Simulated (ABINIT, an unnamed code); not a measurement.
An ABINIT input for a self-consistent single point of LaCu2 (P6/mmm, 3 atoms in the cell) (DFT, PBEsol, plane waves, PAW (JTH v2.0 PBE PAW, files made for PBE)):

```
# LaCu2, JTH v2.0 PBE PAW
pp_dirpath "./"
pseudos "La.GGA_PBE-JTH.xml, Cu.GGA_PBE-JTH.xml"
acell 4.3002897785 4.3002897785 3.8509600000 Angstrom
rprim
         1.0000000000    0.0000000120    0.0000000000
        -0.5000000104    0.8660253978    0.0000000000
         0.0000000000    0.0000000000    1.0000000000
natom 3
ntypat 2
znucl 57 29
typat 1 2 2
xcart
         0.0000000000    0.0000000000    0.0000000000
        -0.0000000297    2.4827734612    1.9254800000
         2.1501448744    1.2413867563    1.9254800000
      Angstrom
ecut 30 Ha
pawecutdg 60 Ha
pawxcdev 0
ixc -116133
occopt 3
tsmear 0.00183747
nband 33
kptopt 1
ngkpt 9 9 9
nshiftk 1
shiftk 0 0 0
nstep 100
tolvrs 1.0e-10
prtwf 0
prtden 0
```

Problem. Write the same calculation as an input for the unnamed code.

Solution. This is the input that was run; spellings and numerical settings could be chosen otherwise.

Unnamed-code input:
```yaml
crystal:
  lattice:
    - [4.300290, 0.000000, 0.000000]
    - [-2.150145, 3.724160, 0.000000]
    - [0.000000, 0.000000, 3.850960]
  atoms:
    - { symbol: La, position: [0.000000, 0.000000, 0.000000] }
    - { symbol: Cu, position: [0.333333, 0.666667, 0.500000] }
    - { symbol: Cu, position: [0.666667, 0.333333, 0.500000] }
kpoints:
  mp_grid: { grid: [9, 9, 9] }
hamiltonian:
  xc: pbesol
  pseudopotentials: { paw: { folder: ./paw }, kind: paw }
scf:
  occupations: { method: fermi_dirac, width: 0.05 }
output:
  forces: true
  eigenvalues: true
  stress: true
```

Basis settings and potentials, where a program has them, do not carry over. This input uses DFT, PBEsol, plane waves, PAW files made with PBE. Both were run: pressure -2.53 GPa in ABINIT and -2.61 in the unnamed code. The unnamed code's pressure is the one without its finite-basis correction.

On the unnamed code: the starting cell comes from a database of computed structures (which also holds hypothetical and non-ambient phases and stackings), without a prior relaxation at this level. Spin polarisation is off.

On ABINIT: the starting cell comes from a database of computed structures (which also holds hypothetical and non-ambient phases and stackings), without a prior relaxation at this level. Spin polarisation is off. The potentials were made for another functional than the one used.
